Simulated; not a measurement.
A periodic model of amorphous indium oxide (In24O36):

```xyz
60
Lattice="9.5372 -0.0546 0.0378 -0.0546 9.7096 -0.2759 0.0378 -0.2759 8.8080" Properties=species:S:1:pos:R:3 pbc="T T T"
In     0.5644     5.3041     5.0641
In     3.6448     5.8498     2.9230
In     5.2437     7.5002     7.4115
In     6.7673     7.3845     1.3431
In     7.9714     1.7498     8.4073
In     2.2629     3.1528     0.7609
In     0.7461     0.1922     0.1493
In     8.9655     3.5236     2.4601
In     5.3877     9.2789     4.4955
In     8.3333     5.0807     7.9678
In     4.3568     1.3090     7.5766
In     3.1541     2.4119     3.8197
In     3.8531     4.4249     6.3190
In     0.2363     0.5894     3.3648
In     0.8141     2.0559     6.0688
In     3.3891     9.0775     1.6544
In     6.8491     5.9448     4.4867
In     0.5304     6.7977     2.1961
In     1.8662     6.3998     8.1571
In     6.4634     0.9656     2.1147
In     5.6345     4.1123     0.9812
In     2.4068     8.3887     5.2872
In     7.0935     2.7157     5.1919
In     8.6072     8.3385     6.0532
O      6.9463     8.8912     2.8895
O      4.5142     0.8364     3.1705
O      0.8340     7.3510     4.3036
O      3.8994     3.7887     2.2112
O      5.8969     1.9363     0.3065
O      2.7313     6.9457     1.2289
O      3.0447     2.5087     5.9583
O      2.6415     4.8405     4.4817
O      8.5901     5.5289     3.3416
O      1.8871     0.5724     4.7628
O      8.3921     6.1842     6.1006
O      1.1180     8.9529     1.7476
O      1.1533     8.1650     7.1078
O      5.7350     4.4405     5.3792
O      9.4516     3.2370     4.6236
O      4.0157     3.4673     8.2832
O      0.9524     4.8559     7.1764
O      5.7679     5.9035     2.5568
O      8.6417     1.3141     1.6875
O      0.9987     4.7731     1.4328
O      6.9196     2.8136     3.1419
O      5.8434     1.2744     5.9955
O      8.7627     7.0080     0.5873
O      3.5339     6.4109     6.8608
O      6.4392     7.7781     5.5937
O      4.0943     9.0752     6.3767
O      2.9214     0.9023     0.3717
O      8.7474     0.5178     5.2723
O      5.2587     8.7111     0.5327
O      6.2532     5.8399     8.4315
O      8.1241     3.1604     6.9127
O      3.7895     7.9190     3.6380
O      0.7622     1.9281     8.1632
O      1.4800     2.2408     2.5582
O      8.2685     9.3810     7.8479
O      7.7403     3.9833     0.7216
```

Calculation: PBE, scalar-relativistic without spin-orbit coupling (plane waves to 420 eV, PAW).

The cell was made by melting and quenching with the CHGNet potential and then relaxed with DFT. O atoms were pushed apart under 1.9 Å during the dynamics, to hinder bonds among them. The hot cell started wider than the set density and was brought back towards it in steps. It is the lowest in DFT energy of 2 quenches. It is a model cell: composition and starting density were chosen by hand, and all elements were melted together. No dispersion term was used. Its density started from a set value of 6.79 and ended at 6.79 g/cm³. The simulated quench (nominally 880 K/ps over its main leg) is rapid and tends to freeze in more defects than a deposited or slowly cooled glass has. One small periodic cell is one sample of the glass; other quenches scatter about these values. The volume was held where the preparation left it and the shape relaxed, at a PBE pressure of 0.0 GPa.

Cut-offs for bonds: In-In 3.12 Å, In-O 2.76 Å, O-O 1.58 Å. Two cations that share two anions don't count as bonded, nor two that share one unless they lie closer than In-In 3.04 Å.

Task: Give the coordination numbers, mean bond lengths and angles.

Result: 
The mean coordination of In by anions is 5.67 (1 with 4, 7 with 5, 15 with 6, 1 with 7), the mean coordination of O is 3.78 (9 with 3, 26 with 4, 1 with 5) and the mean In-O bond is 2.227 Å (spread 0.123 Å, 136 counted). The bond angle at In is mean 104.2°, spread 28.4°. The bond angle at O comes out as mean 109.1°, spread 15.6°.

Task: List the pairs of like atoms that count as bonded by the rules above.

Result: There are none by these rules.
